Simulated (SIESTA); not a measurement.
Input and output of a self-consistent single point for KF (I4mm, 2 atoms in the cell) (SIESTA).

Method of the run: SIESTA with GGA PBE, numerical atomic orbitals TZP, PseudoDojo PBE standard norm-conserving potentials (rewritten from UPF to PSML).

The change in words: lattice scaled by 0.98; kgrid.MonkhorstPack: 8 8 8 → 10 10 10. Reference geometry:
```yaml
crystal:
  lattice:
    - [0.00000, 2.68838, 2.68838]
    - [2.68838, 0.00000, 2.68838]
    - [2.68838, 2.68838, 0.00000]
  atoms:
    - { symbol: K, position: [0.00930, 0.00930, 0.99070] }
    - { symbol: F, position: [0.50000, 0.50000, 0.50000] }
```

Reference input (self-consistent single point, DFT, GGA PBE, numerical atomic orbitals TZP, PseudoDojo PBE standard norm-conserving potentials (rewritten from UPF to PSML)): XC.functional = GGA; XC.authors = PBE; potentials = PseudoDojo PBE standard; PAO.BasisSize = TZP; PAO.EnergyShift = 0.01 Ry; MeshCutoff = 350 Ry; kgrid.MonkhorstPack = 8 8 8; OccupationFunction = FD; ElectronicTemperature = 0.05 eV; MaxSCFIterations = 150; SCF.Mixer.Method = Pulay; SCF.Mixer.Weight = 0.1. This run's input differs from it in these lines:

```diff
@@ -10,7 +10,7 @@
 %endblock ChemicalSpeciesLabel
-LatticeConstant              3.801936 Ang
+LatticeConstant              3.725898 Ang
 %block LatticeVectors
-     0.000000000    0.707106853    0.707106853
-     0.707106853    0.000000000    0.707106853
-     0.707106853    0.707106853    0.000000000
+     0.000000000    0.707106850    0.707106850
+     0.707106850    0.000000000    0.707106850
+     0.707106850    0.707106850    0.000000000
 %endblock LatticeVectors
@@ -28,5 +28,5 @@
 %block kgrid.MonkhorstPack
-    8   0   0  0.0
-    0   8   0  0.0
-    0   0   8  0.0
+   10   0   0  0.0
+    0  10   0  0.0
+    0   0  10  0.0
 %endblock kgrid.MonkhorstPack
```

The program printed (abridged):

```
        iscf     Eharris(eV)        E_KS(eV)     FreeEng(eV)     dDmax    Ef(eV) dHmax(eV)
   scf:    1    -1487.662395    -1489.275727    -1489.275727  2.102255 -9.491696  7.587046
   scf:    2    -1490.051056    -1489.679401    -1489.679401  0.091385 -5.649763  5.747232
   scf:    3    -1490.403688    -1490.243815    -1490.243815  0.382106 -6.729105  0.733556
   scf:    4    -1489.818481    -1490.105964    -1490.105964  0.380457 -6.958037  3.138061
   scf:    5    -1490.348674    -1490.252562    -1490.252562  0.151565 -7.302931  0.915253
   scf:    6    -1490.271443    -1490.263355    -1490.263355  0.036954 -7.337514  0.396859
   scf:    7    -1490.267282    -1490.265780    -1490.265780  0.026177 -7.294153  0.095403
   scf:    8    -1490.265964    -1490.265881    -1490.265881  0.003705 -7.285120  0.052063
   scf:    9    -1490.265937    -1490.265927    -1490.265927  0.004595 -7.293878  0.006998
   scf:   10    -1490.265928    -1490.265928    -1490.265928  0.000942 -7.294792  0.002750
mix: Pulay -- inversion failed, > SVD [rank/size] 4 / 7
   scf:   11    -1490.265928    -1490.265928    -1490.265928  0.000221 -7.295086  0.000065
mix: Pulay -- inversion failed, > SVD [rank/size] 4 / 7
   scf:   12    -1490.265928    -1490.265928    -1490.265928  0.000005 -7.295085  0.000002
SCF Convergence by DM+H criterion
max |DM_out - DM_in|         :     0.0000046360
max |H_out - H_in|      (eV) :     0.0000018487
SCF cycle converged after 12 iterations

Using DM_out to compute the final energy and forces

siesta: E_KS(eV) =            -1490.2659

siesta: E_KS - E_eggbox =     -1490.2659

siesta: Atomic forces (eV/Ang):
     1    0.000004    0.000004   -0.116011
     2   -0.000002   -0.000002    0.120182
   Tot    0.000002    0.000002    0.004171
   Max    0.120182
   Res    0.068194    sqrt( Sum f_i^2 / 3N )
   Max    0.120182    constrained

Stress tensor Voigt[x,y,z,yz,xz,xy] (kbar):       -7.83       -7.83       -9.40       -0.03       -0.03       -0.03
(Free)E + p*V (eV/cell)    -1490.0752
Target enthalpy (eV/cell)    -1490.2659

siesta: Program's energy decomposition (eV):
siesta: FreeEng =     -1490.265928

   [... lines left out ...]
siesta: Cell volume =         36.574468 Ang**3
siesta:           8.35537379          3.89685706  kBar
   [... lines left out ...]
               3Pdx2-y2
   2  7.502   1.777  -0.117   0.209   2.150   2.151   2.150  -0.209  -0.209
             -0.209  -0.065  -0.065  -0.065   0.000   0.000   0.003   0.000

              0.003

mulliken: Qtot =       16.000

Mulliken Atomic Populations:
Atom #   charge [q] valence [e]  Species
     1     0.502359    8.497641  K
     2    -0.502359    7.502359  F
 Total    -0.000000
```

The run converged in 12 iterations. Against the reference run the free energy goes down by 1.1 meV/atom, the pressure goes from -0.97 to 0.84 GPa, the largest force goes from 0.091 to 0.120 eV/Å and the gap on the mesh goes from 5.448 to 5.791 eV.

The starting cell has typed, rounded lattice constants, without a prior relaxation at this level. Its lattice was rescaled by up to half a per cent. One atom was moved a little off its site on purpose. For this run, on top of that: lattice scaled by 0.98. Values carry the incompleteness of an atom-centred basis. The basis of the alkali or alkaline-earth atoms may lack their empty d shell, which can raise the gap.

Cost on one core of a shared machine: roughly 40 s.
